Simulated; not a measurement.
Worked calculations on one periodic cell of amorphous silicon (Si64): Si64, 64 atoms, volume 1300.1 Å³, made by a melt-quench on the CHGNet potential and relaxed with DFT. It is a model cell: composition and starting density were chosen by hand, and all elements were melted together. These are PBE, scalar-relativistic without spin-orbit coupling (plane waves to 420 eV, PAW) values and carry that method's errors. Sampling: a 2×2×2 Γ-centred mesh; Fermi-Dirac width 0.05 eV; no spin polarisation. Its volume was relaxed, its shape was free, and it stands at a mean pressure of 0.1 GPa with stress components up to 0.4 GPa; the relaxation ran on one k-point at (1/4, 1/4, 1/4). Its density went from a set 2.35 to 2.30 g/cm³. The cell is small and was quenched far faster than a real film, so it is one sample of the glass.

Total energies at the same level (extrapolated to zero smearing): the glass cell -40672.276 eV at 0.1 GPa; silicon in the diamond structure, relaxed, -1271.6196 eV for 2 atoms (on a 10×10×10 mesh).

Task: How much energy would crystallisation to that phase release at 0 K?

Result: Per atom: -40672.276/64 − (-1271.6196/2) = -635.5043 − (-635.8098) = +0.3055 eV. A formula unit has 1 atom, so this is 1 × 0.3055 = 0.306 eV, or 29 kJ/mol (1 eV = 96.485 kJ/mol). Read it as an upper bound for a slowly cooled glass; no measured value is set beside it.

The cell was scaled and its atoms relaxed again at each volume (one k-point at (1/4, 1/4, 1/4)): 1183.1 Å³, 5.33 GPa; 1222.1 Å³, 2.98 GPa; 1300.1 Å³, 0.01 GPa.

Task: Estimate the bulk modulus over this range from B = −dP/d ln V.

Result: Between the ends: −(0.01 − 5.33) / ln(1300.1/1183.1) = 56 GPa, a mean over the range at 0 K with the atoms relaxed. It is not a purely elastic modulus: between 1300.1 and 1222.1 Å³ the energy rises by much less than the work of compression, so the atoms rearranged into a lower-energy structure on the way, which softens the response.
